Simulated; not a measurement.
An input for (Si,Ge)2N2O alloy cell GeN2OSi (sinoite (Si2N2O type) start):

Input:
```yaml
crystal:
  lattice:
    - [0.001419003, -5.687588997, 0.000729992]
    - [-4.605357728, 2.845587889, -5.041484797]
    - [4.608624596, 2.843293281, -5.045761567]
  atoms:
    - { symbol: Si, position: [0.208522506, 0.183974785, 0.534759325] }
    - { symbol: Si, position: [0.718817033, 0.69280142, 0.046221768] }
    - { symbol: Ge, position: [0.267800662, 0.287115302, 0.938205589] }
    - { symbol: Si, position: [0.769167062, 0.796713777, 0.433642695] }
    - { symbol: Ge, position: [0.218515483, 0.547104145, 0.191400897] }
    - { symbol: Ge, position: [0.708105282, 0.034967803, 0.682794991] }
    - { symbol: Si, position: [0.262774125, 0.937185787, 0.293948614] }
    - { symbol: Ge, position: [0.760370011, 0.442504713, 0.784913839] }
    - { symbol: N, position: [0.066978692, 0.976279769, 0.406664112] }
    - { symbol: N, position: [0.575903903, 0.485361091, 0.918184404] }
    - { symbol: N, position: [0.581755689, 0.666021349, 0.227985216] }
    - { symbol: N, position: [0.071992984, 0.147219529, 0.720292486] }
    - { symbol: N, position: [0.062908131, 0.405170415, 0.976910616] }
    - { symbol: N, position: [0.554592024, 0.895746431, 0.465720191] }
    - { symbol: N, position: [0.554114407, 0.224756193, 0.645988316] }
    - { symbol: N, position: [0.063187296, 0.73279315, 0.163059986] }
    - { symbol: O, position: [0.666725712, 0.885995239, 0.899511494] }
    - { symbol: O, position: [0.165145643, 0.384436852, 0.399966038] }
    - { symbol: O, position: [0.869178454, 0.655312088, 0.631340696] }
    - { symbol: O, position: [0.367984899, 0.133080166, 0.153028737] }
basis:
  ecutwfc: 420
  ecutrho_ratio: 4
  xc_grid: 2
kpoints:
  mp_grid: { grid: [5, 4, 4] }
  band_path: { path: [VBM, CBM], npoints: 4 }
hamiltonian:
  xc: pbe
  dispersion: none
  pseudopotentials: { kind: paw }
scf:
  n_extra_bands: 13
  occupations: { method: fermi_dirac, width: 0.01 }
output:
  forces: true
  stress: true
  eigenstates:
    kpoints:
      - [0.0, 0.0, 0.0]
      - [-0.5, -0.5, 0.0]
      - [-0.5, 0.0, -0.5]
      - [0.0, -0.5, -0.5]
    e_range: [-4.0, 6.0]
    localisation: true
relax:
  f_tol: 0.03
  max_steps: 90
  cell: { stress_tol: 0.15 }
```

Level of theory: PBE (plane waves to 420 eV, PAW). No spin–orbit coupling. Its k-point mesh 5×4×4, Fermi–Dirac width 0.01 eV.

**Question.** Write the closing report of this run, without the band table and long remarks, to eight decimals at most.

**Answer.** 
```
SCF converged after 5 iterations
Free energy (F): -25076.071846 eV
Harris-Foulkes:  -25076.071846 eV  (|F-HF|=9.27e-9)
Internal energy: -25076.071846 eV  (E = F + TS)
E sigma→0 (E₀):  -25076.071846 eV
Fermi energy:    7.180935 eV
--- Per-component energies (eV) ---
  E_band       = -865.858331
  E_kinetic    = 2394.584416
  E_local      = -16087.115866  (includes V_loc(G=0)·N_el)
  E_nonlocal   = 2349.397106
  E_hartree    = 6756.803610
  E_xc         = -1301.667877
  E_vxc        = -1438.042657  (∫ρ·V_xc dr)
  E_paw        = -11807.843720  (= ΣΔE_a)
  E_vpaw       = -1598.300976  (= ΣTr[D̂ρ^β])
  E_aug_tail   = 0.011744  (compensation charges beyond the density's cutoff)
  E_ewald      = -7380.241259
  E_smearing   = 0.000000  (= −TS)
  E_closure    = 0.000000  (closes the sum)
  Σ components = -25076.071846   (vs F -25076.071846, Δ=0.00e0)
--- Forces (eV/Å), atoms counted from 1 ---
  atom   1  Si     0.01948289    -0.00297113    -0.01018351
  atom   2  Si     0.01414595    -0.00064839    -0.00440152
  atom   3  Ge    -0.00767360     0.00532041     0.00139635
  atom   4  Si    -0.01653712     0.00626012    -0.01665865
  atom   5  Ge     0.00634519     0.00064274     0.00770314
  atom   6  Ge    -0.00662218     0.00080668    -0.00771882
  atom   7  Si     0.02076438    -0.00736540    -0.01311107
  atom   8  Ge     0.00953506    -0.00790740     0.00262422
  atom   9  N     -0.00052196     0.00033218     0.01137850
  atom  10  N     -0.00232075    -0.00324074    -0.00900213
  atom  11  N     -0.00272940    -0.01063098     0.00523863
  atom  12  N     -0.00299574    -0.01357641     0.00641898
  atom  13  N      0.00409047    -0.00010510    -0.00139486
  atom  14  N      0.00288735    -0.00178434     0.01689967
  atom  15  N     -0.00388610     0.01613672     0.00454591
  atom  16  N     -0.00862302     0.01866744     0.00564940
  atom  17  O     -0.00513134    -0.01936233     0.00020392
  atom  18  O     -0.01322954    -0.01740658    -0.00335176
  atom  19  O      0.00615362     0.02086171    -0.00010570
  atom  20  O     -0.01313027     0.01597241     0.00386512
  max |Σ_I F_I| component: 4.15e-6 eV/Å
--- Stress (GPa, compression-positive) ---
        0.050767      -0.009098      -0.000507
       -0.009096       0.000708       0.002036
       -0.000507       0.002036      -0.043195
  P = ⅓ Tr σ = 0.0028 GPa (0.028 kbar)
--- Relaxed structure (4 steps of the walk, 4 accepted, 1 SCFs on fresh bases) ---
  F+E_penalty+E_count = -25076.07184647 eV   max|allowed force component| = 2.086e-2 eV/Å   (the final SCF, on the basis selected at the relaxed cell)
  cell:  # Å, volume = 263.6620 Å³
    - [0.00484709, -5.67877963, 0.00019392]
    - [-4.59803946, 2.84348548, -5.02118703]
    - [4.62350178, 2.83563935, -5.04886113]
  atoms:
    - { symbol: Si, position: [0.20790448, 0.18436940, 0.53501254] }
    - { symbol: Si, position: [0.71590843, 0.69277127, 0.04498722] }
    - { symbol: Ge, position: [0.26943976, 0.28632658, 0.93788341] }
    - { symbol: Si, position: [0.76937689, 0.79432706, 0.43272835] }
    - { symbol: Ge, position: [0.21277575, 0.54334723, 0.19069616] }
    - { symbol: Ge, position: [0.70515419, 0.03278541, 0.68306357] }
    - { symbol: Si, position: [0.26355036, 0.93788001, 0.29134681] }
    - { symbol: Ge, position: [0.76280332, 0.44293824, 0.78317320] }
    - { symbol: N, position: [0.06783200, 0.97647454, 0.40534468] }
    - { symbol: N, position: [0.57479280, 0.48739056, 0.91371788] }
    - { symbol: N, position: [0.57944264, 0.66113067, 0.22874283] }
    - { symbol: N, position: [0.07090983, 0.14663535, 0.72061801] }
    - { symbol: N, position: [0.05911815, 0.40006709, 0.97709907] }
    - { symbol: N, position: [0.55486925, 0.89476749, 0.46476041] }
    - { symbol: N, position: [0.55264936, 0.22442928, 0.64550603] }
    - { symbol: N, position: [0.06135583, 0.73351972, 0.15927095] }
    - { symbol: O, position: [0.66875704, 0.89013700, 0.90459952] }
    - { symbol: O, position: [0.16661289, 0.38711745, 0.40462565] }
    - { symbol: O, position: [0.87583483, 0.66007861, 0.63437705] }
    - { symbol: O, position: [0.37545221, 0.13804704, 0.15698668] }
```

Cost: roughly 17 core-minutes.
